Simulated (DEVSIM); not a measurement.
Structure: In0.49Ga0.51P p-i-n diode, at 400 K.

| layer (left to right) | material | thickness (μm) | Nd (cm⁻³) | Na (cm⁻³) | τn (s) | τp (s) |
|---|---|---|---|---|---|---|
| 1 | In0.49Ga0.51P | 0.760 | - | 2.3e17 | 2.8e-8 | 2.8e-8 |
| 2 | In0.49Ga0.51P | 0.920 | 8.8e11 | - | 2.8e-8 | 2.8e-8 |
| 3 | In0.49Ga0.51P | 3.10 | 2.5e17 | - | 2.8e-8 | 2.8e-8 |

Left contact: ohmic. Right contact: ohmic. Voltage is applied to the left contact. Recombination: SRH at mid-gap, Auger. Mobility is constant in doping.

Constants are typed, rounded textbook-type inputs, not results; the design itself was drawn at random and stands for no fabricated device. Values at 300 K; Nc and Nv go as T^1.5, mobilities as T to minus their exponent, the gap by Varshni's rule with the affinity fixed.

```
parameter         In0.49Ga0.51P
----------------  -------------
gap (eV)                   1.89
affinity (eV)                 4
permittivity               11.8
Nc (cm⁻³)                  9e17
Nv (cm⁻³)                1.3e19
μn (cm²/Vs)                1500
μp (cm²/Vs)                  80
T exponent of μn           1.66
T exponent of μp              2
Cn (cm⁶/s)                3e-30
Cp (cm⁶/s)                3e-30
Varshni α (eV/K)         0.0005
Varshni β (K)               250
```

Simulated with DEVSIM: 1D drift-diffusion, Boltzmann statistics, complete ionisation; no tunnelling, impact ionisation, image-force lowering or self-heating.

The thickness of layer 2 was swept, all else fixed.

```
thickness of layer 2 (μm)  dark forward voltage at 100 A/cm² (V)  dark forward voltage at 1 A/cm² (V)
-------------------------  -------------------------------------  -----------------------------------
0.18                                                       1.460                                1.298
0.32                                                       1.460                                1.296
0.55                                                       1.460                                1.292
0.92                                                       1.461                                1.286
1.6                                                        1.463                                1.275
2.8                                                        1.466                                1.261
4.6                                                        1.475                                1.248
```

From the first row to the last the dark forward voltage at 100 A/cm² goes from 1.460 to 1.475. From the first row to the last the dark forward voltage at 1 A/cm² goes from 1.298 to 1.248.
